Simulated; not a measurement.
Mg on the Si site (Mg_Si) in beta Si3N4: one set of geometries, relaxed with PBE, evaluated (PAW, plane waves to 420 eV, 500 eV under r2SCAN) with PBE, r2SCAN.

Set-up: 84-site cell; 2×2×2 shifted k-points; start: the Si(1,4-fold) site; charged states image-corrected; not converged in cell size; flagged in the runs: a doubtful potential alignment, a host whose relaxation on this sampling wasn't shown to rest, a strain field that reaches the edge of the cell.

| quantity | PBE | r2SCAN |
|---|---|---|
| host gap (eV) | 4.25 | 4.90 |
| ε(−1/−2) above the VBM (eV) | 0.74 | 0.81 |
| largest moment on one atom at charge −1 (μB) | 0.10 | 0.12 |

PBE narrows the gap by 0.65 eV against r2SCAN, the highest level run. The ε(−1/−2) levels are no safe measure of depth: most of their height comes from the corrections for image charges and potential alignment (together, under PBE, 0.93 eV at charge −2 against 0.28 eV at −1), and the small moments show that the hole at charge −1 is spread over many atoms, for which a point-charge correction is doubtful. The small difference between the two functionals' levels is well within that uncertainty.

The program is a code for electronic structure.
